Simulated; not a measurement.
Output of an unnamed-code run (abridged):

```
WARN dft: RAYON_NUM_THREADS=1 ignored (pool sized by the plan → 1); use --threads N
basis.fft_grid_basis auto: the FFT boxes are laid along the combinations [[1, 0, -1], [0, 1, -1], [0, 0, 1]] of the cell's own vectors, 3.361, 3.361 and 8.927 …
Pseudopotentials: kind: paw
Pseudopotential: Zn, paw, valence charge 12
Pseudopotential: In, paw, valence charge 13
Pseudopotential: Ga, paw, valence charge 13
Pseudopotential: O, paw, valence charge 6
Crystal: 7 atoms, lattice volume = 85.225 Å³
Basis set: ecut = 420 eV, 1667 PW (Γ), FFT grids on a1−a3, a2−a3, a3, exchange–correlation on 48×48×120 points (8 copies of the dense FFT grid, shifted against one another)
Bands: 38, of which v1, the nominal top of the filled ones, is band 31 counted from 1 (30 counted from 0)
Symmetry: 6 space group operations
Space group: R3m (ITA 160), of the structure as read, at distance tolerance 4.4e-5 Å
k-points: 44 of 343 (time reversal used)
PAW frozen core: Zn, regenerated for the run's functional, and the local potential with it
PAW frozen core: In, regenerated for the run's functional, and the local potential with it
PAW frozen core: Ga, regenerated for the run's functional, and the local potential with it
PAW frozen core: O, regenerated for the run's functional, and the local potential with it
Initial density: superposition of atomic densities (chi_scale 0.1, normalization cell, long waves kept (reshape's long-wave potential 0.53 eV rms))
Initial wavefunctions: pseudopotential atomic-orbital guess
Eigensolver: davidson
Functional: x = pbesol(κ = 0.804, μ = 0.12345679012345678), c = pbesol(β = 0.046)
SCF iter   1: F=—  HF=-14795.985869 eV  |F-HF|=—  |Δ(HF+E_count)|=         —  Δρ=9.40e-2  dr2=4.38e0  ethr=3.10e-3  ⟨swp⟩=5.0  Hψ=5634  notcnv=0  defer=213
all-band conjugate gradients solve this SCF's bands
preconditioner: auto → Resta (q_TF=auto, 2.587 Å⁻¹)
SCF iter   2: F=—  HF=-14794.894286 eV  |F-HF|=—  |Δ(HF+E_count)|=    1.09e0  Δρ=3.64e-2  dr2=8.06e-1  ethr=3.10e-3  ⟨swp⟩=2.0  Hψ=3355  notcnv=0  defer=166
SCF iter   3: F=—  HF=-14794.638612 eV  |F-HF|=—  |Δ(HF+E_count)|=   2.56e-1  Δρ=1.85e-2  dr2=2.23e-1  ethr=1.30e-3  ⟨swp⟩=2.0  Hψ=2839  notcnv=0  defer=220
SCF iter   4: F=—  HF=-14794.573308 eV  |F-HF|=—  |Δ(HF+E_count)|=   6.53e-2  Δρ=6.56e-3  dr2=2.52e-2  ethr=3.60e-4  ⟨swp⟩=2.0  Hψ=2570  notcnv=0  defer=220
SCF iter   5: F=—  HF=-14794.584773 eV  |F-HF|=—  |Δ(HF+E_count)|=   1.15e-2  Δρ=4.06e-3  dr2=1.00e-2  ethr=4.06e-5  ⟨swp⟩=2.0  Hψ=3298  notcnv=0  defer=220
SCF iter   6: F=—  HF=-14794.581957 eV  |F-HF|=—  |Δ(HF+E_count)|=   2.82e-3  Δρ=1.04e-3  dr2=7.04e-4  ethr=1.61e-5  ⟨swp⟩=2.0  Hψ=2918  notcnv=0  defer=220
SCF iter   7: F=—  HF=-14794.582279 eV  |F-HF|=—  |Δ(HF+E_count)|=   3.23e-4  Δρ=4.94e-4  dr2=1.76e-4  ethr=1.14e-6  ⟨swp⟩=2.0  Hψ=2384  notcnv=0  defer=220
SCF iter   8: F=—  HF=-14794.582439 eV  |F-HF|=—  |Δ(HF+E_count)|=   1.60e-4  Δρ=4.04e-4  dr2=1.07e-4  ethr=2.84e-7  ⟨swp⟩=2.0  Hψ=3037  notcnv=0  defer=215
SCF iter   9: F=—  HF=-14794.582423 eV  |F-HF|=—  |Δ(HF+E_count)|=   1.62e-5  Δρ=6.99e-5  dr2=2.82e-6  ethr=1.72e-7  ⟨swp⟩=2.0  Hψ=2932  notcnv=0  defer=88
SCF iter  10: F=—  HF=-14794.582367 eV  |F-HF|=—  |Δ(HF+E_count)|=   5.60e-5  Δρ=4.18e-5  dr2=1.13e-6  ethr=4.55e-9  ⟨swp⟩=2.0  Hψ=2906  notcnv=0  defer=87
SCF iter  11: F=—  HF=-14794.582367 eV  |F-HF|=—  |Δ(HF+E_count)|=   1.94e-7  Δρ=1.65e-5  dr2=1.60e-7  ethr=1.82e-9  ⟨swp⟩=2.0  Hψ=2829  notcnv=0  defer=87
SCF iter  12: F=-14794.582367 eV  HF=-14794.582367 eV  |F-HF|=1.88e-9  |Δ(HF+E_count)|=   6.28e-8  Δρ=7.32e-6  dr2=2.83e-8  ethr=1.61e-10  ⟨swp⟩=10.1  Hψ=7489  notcnv=0
SCF 1 converged in 12 iterations: F = -14794.582367 eV  dr2 = 2.83e-8
SCF converged after 12 iterations
Free energy (F): -14794.582367 eV
Harris-Foulkes:  -14794.582367 eV  (|F-HF|=1.88e-9)
Internal energy: -14794.582367 eV  (E = F + TS)
E sigma→0 (E₀):  -14794.582367 eV
Fermi energy:    7.658690 eV
--- Per-component energies (eV) ---
  E_band       = -19.441990
  E_kinetic    = 1147.427383
  E_local      = -5556.808274  (includes V_loc(G=0)·N_el)
  E_nonlocal   = 1281.524802
  E_hartree    = 2481.867621
  E_xc         = -559.545497
  E_vxc        = -553.544767  (∫ρ·V_xc dr)
  E_paw        = -8593.232284  (= ΣΔE_a)
  E_vpaw       = -1301.776408  (= ΣTr[D̂ρ^β])
  E_aug_tail   = 0.002660  (compensation charges beyond the density's cutoff)
  E_ewald      = -4997.856168
  E_core_change = 2.037390  (= ΣΔE_core)
  E_smearing   = -0.000000  (= −TS)
  E_closure    = 0.000000  (closes the sum)
  Σ components = -14794.582367   (vs F -14794.582367, Δ=0.00e0)
--- Forces (eV/Å), atoms counted from 1 ---
  atom   1  Zn     0.00000000    -0.00000000     0.00500938
  atom   2  In    -0.00000000     0.00000000     0.05747752
  atom   3  Ga     0.00000000    -0.00000000     0.03849777
  atom   4  O      0.00000000    -0.00000000     0.06061022
  atom   5  O      0.00000000     0.00000000    -0.07291572
  atom   6  O      0.00000000     0.00000000    -0.04184091
  atom   7  O      0.00000000    -0.00000000    -0.04683442
  max |Σ_I F_I| component: 3.84e-6 eV/Å
--- Stress (GPa, compression-positive) ---
       -6.574343       0.000000       0.000000
        0.000000      -6.574343       0.000000
        0.000000       0.000000      -6.694413
  P = ⅓ Tr σ = -6.6144 GPa (-66.144 kbar)
  The stress holds the Pulay correction. Without it, at fixed plane waves, as pw.x and ABINIT print it: P = -7.0331 GPa
--- Band table (eV; the first three rows and the last of 44) ---
  k-point 0: bands = ["-10.7368", "-9.8427", "-9.2628", "-8.8492", "-5.7306", "-5.7306", "-5.3472", "-5.3472", "-5.0201", "-4.9712", "-4.9712", "-4.7299", "-4.6381", "-4.6381", "2.6569", "2.7078", "2.7078", "2.7399", "3.6980", "3.6980", "4.1129", [...]
  k-point 1: bands = ["-10.6161", "-9.7389", "-9.2177", "-8.9317", "-5.6944", "-5.6907", "-5.3651", "-5.3495", "-5.0673", "-4.9137", "-4.8291", "-4.7122", "-4.6425", "-4.5559", "2.4737", "2.6704", "2.7787", "2.8795", "3.4237", "3.6899", "3.8554", [...]
  k-point 2: bands = ["-10.3279", "-9.5247", "-9.1662", "-9.0245", "-5.5984", "-5.5661", "-5.4043", "-5.3551", "-5.0452", "-4.8268", "-4.8211", "-4.6731", "-4.6027", "-4.2076", "1.7112", "2.6264", "2.8754", "2.9339", "3.3153", "3.5247", "3.6888", [...]
  k-point 43: bands = ["-10.5999", "-9.7932", "-9.2004", "-8.9046", "-5.6946", "-5.6907", "-5.3651", "-5.3495", "-5.0838", "-4.9137", "-4.8321", "-4.6929", "-4.6425", "-4.5624", "2.3741", "2.6273", "2.7789", "2.8685", "3.6641", "3.6933", "4.0368", [...]
```

The structure:

```xyz
7
Lattice="1.6803 0.9701 8.7134 -1.6803 0.9701 8.7134 0.0000 -1.9403 8.7134" Properties=species:S:1:pos:R:3 pbc="T T T"
Zn     0.0000     0.0000     5.7085
In     0.0000     0.0000     0.0724
Ga     0.0000     0.0000    20.5733
O      0.0000     0.0000     7.7150
O      0.0000     0.0000    18.5950
O      0.0000     0.0000     3.1818
O      0.0000     0.0000    22.5746
```

Task: Write an input that gives this output.

Result: Other spellings and defaults could give the same log, and not every line can be read from it. The input that was run (DFT, PBEsol, plane waves, PAW files made with PBE):

Unnamed-code input:
```yaml
# ZnInGaO4
crystal:
  lattice:
    - [1.68032500, 0.97013600, 8.71340700]
    - [-1.68032500, 0.97013600, 8.71340700]
    - [0.00000000, -1.94027200, 8.71340700]
  atoms:
    - { symbol: Zn, position_ang: [0.00000000, 0.00000000, 5.70850146] }
    - { symbol: In, position_ang: [-0.00000000, -0.00000000, 0.07240841] }
    - { symbol: Ga, position_ang: [0.00000000, -0.00000000, 20.57332112] }
    - { symbol: O, position_ang: [0.00000000, 0.00000000, 7.71502483] }
    - { symbol: O, position_ang: [0.00000000, -0.00000000, 18.59502919] }
    - { symbol: O, position_ang: [-0.00000000, 0.00000000, 3.18178770] }
    - { symbol: O, position_ang: [0.00000000, 0.00000000, 22.57461643] }
basis:
  ecutwfc: 420.0 eV
kpoints:
  mp_grid:
    grid: [7, 7, 7]
hamiltonian:
  xc: pbesol
  pseudopotentials:
    paw: { folder: ./paw }
    kind: paw
scf:
  occupations:
    method: fixed
output:
  forces: true
  eigenvalues: true
  stress: true
```

The starting cell comes from a database of computed structures (which also holds hypothetical and non-ambient phases and stackings), without a prior relaxation at this level. With a pressure of about -7 GPa the cell is away from its equilibrium volume at this level. The unnamed code's pressure includes its estimate of the finite-basis (Pulay) stress.

The unnamed code is a program for electronic structure.
